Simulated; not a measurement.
A structure of rock-salt MgO (1 1 1) on alpha quartz (0 0 1) (film strained to the substrate, started from cuts of the bulks and a machine-learned relaxation; slabs Si9O18 and Mg15O12, which can lie off the formulas) off equilibrium:

```xyz
54
Lattice="5.0211 0.0000 -0.0200 -2.5106 4.3484 0.0800 -1.5848 0.8496 29.7123" Properties=species:S:1:pos:R:3 pbc="T T T"
Si    -1.7077     2.7146     1.6281
Si     1.3523     2.6118     5.3104
Si    -0.0193     4.7452     3.4910
O     -0.5571     2.6784     0.3410
O      0.9304     4.0137     4.5968
O      3.4149     1.1599     2.2847
O      2.7614     2.8694     6.0645
O      1.5239     1.4683     4.1649
O     -0.9440     3.6280     2.7769
Si    -1.1617     2.3461     7.1669
Si     1.3763     2.4655    10.8279
Si    -0.0257     4.5765     9.0293
O      0.2337     2.1053     6.3677
O      0.9088     3.8723    10.1615
O      3.4035     0.9272     7.7961
O      2.7783     2.7371    11.6090
O      1.5451     1.3427     9.6663
O     -0.9853     3.4646     8.3294
Si    -1.1232     2.2131    12.6805
Si     1.3847     2.2338    16.4873
Si     0.1000     4.3658    14.5753
O      0.2812     1.9448    11.9152
O      1.1748     3.6022    15.5463
O      3.4302     0.8128    13.3378
O      2.8529     2.4811    17.2904
O      1.7158     1.0445    15.3839
O     -0.9166     3.3130    13.8624
Mg     2.7937     0.9801    18.6552
Mg    -2.2329     3.9060    18.7074
Mg     0.2588     2.4368    18.7621
Mg     1.1554     3.8253    21.2896
Mg    -1.3660     2.3775    21.2804
Mg     1.1557     0.9288    21.2422
Mg     2.0148     2.3261    23.7837
Mg    -0.4946     0.8754    23.7724
Mg    -0.4935     3.7736    23.8190
Mg     2.8613     0.8200    26.2791
Mg    -2.1539     3.7143    26.3435
Mg     0.3556     2.2623    26.3120
Mg     1.1550     3.6524    28.8059
Mg    -1.2982     2.1606    28.8854
Mg     1.1932     0.7543    28.9132
O      1.9691     2.4024    20.0575
O     -0.5351     0.9642    20.0236
O     -0.5337     3.8387    20.0672
O      2.8423     0.8990    22.5051
O     -2.1786     3.8039    22.5719
O      0.3265     2.3516    22.5419
O      1.1865     3.7461    25.0609
O     -1.3238     2.2960    25.0457
O      1.1875     0.8471    25.0095
O      2.0285     2.2367    27.5166
O     -0.4733     0.7808    27.4994
O     -0.4848     3.6887    27.5515
```

These are PBE (plane waves to 420 eV, PAW) values and carry that method's errors. Spin–orbit coupling is left out; the runs are not spin-polarised. Its k-point mesh 5×5×1, Fermi–Dirac width 0.05 eV.

Question: What forces act on the atoms (eV/Å, in the order given), and what is the pressure?

Answer: 
```csv
atom,Fx,Fy,Fz
Si1,1.279,-0.394,-0.005
Si2,-0.009,0.022,-0.275
Si3,-0.066,0.072,0.189
O4,-0.189,0.128,-0.382
O5,-0.034,0.067,-0.108
O6,-0.410,0.539,-0.123
O7,0.092,0.009,0.249
O8,0.081,0.010,-0.085
O9,-0.702,-0.136,-0.285
Si10,0.062,-0.002,-0.414
Si11,0.058,0.031,0.457
Si12,-0.030,-0.020,0.030
O13,-0.028,0.010,0.217
O14,-0.012,0.082,-0.185
O15,-0.022,-0.044,0.176
O16,-0.056,0.024,-0.236
O17,0.004,-0.032,-0.106
O18,-0.006,0.047,0.107
Si19,0.012,-0.076,0.400
Si20,1.180,0.189,-0.997
Si21,-0.158,0.087,0.142
O22,0.126,0.023,-0.284
O23,-0.327,-0.394,0.171
O24,0.015,-0.062,-0.003
O25,0.409,-0.013,0.861
O26,-0.420,0.077,0.215
O27,0.043,0.007,-0.045
Mg28,-0.145,0.243,0.420
Mg29,-0.060,-0.255,0.200
Mg30,-0.107,-0.005,0.882
Mg31,0.012,-0.035,0.410
Mg32,-0.066,0.015,0.450
Mg33,0.029,0.009,0.431
Mg34,-0.014,-0.023,0.021
Mg35,-0.011,-0.007,0.012
Mg36,-0.024,0.002,0.007
Mg37,-0.026,0.028,-0.462
Mg38,0.010,0.020,-0.390
Mg39,-0.024,-0.069,-0.441
Mg40,0.690,-0.080,-0.704
Mg41,-0.153,0.567,-0.284
Mg42,-0.444,-0.561,-0.268
O43,0.076,-0.035,-0.653
O44,-0.148,0.004,-0.913
O45,-0.303,0.095,-0.664
O46,-0.016,0.001,-0.206
O47,-0.035,-0.001,-0.199
O48,0.002,-0.009,-0.214
O49,-0.020,-0.019,0.149
O50,-0.016,0.011,0.165
O51,-0.014,-0.018,0.159
O52,0.046,-0.202,0.759
O53,-0.148,0.018,0.691
O54,0.015,0.055,0.961
```

Pressure: 3.35 GPa.
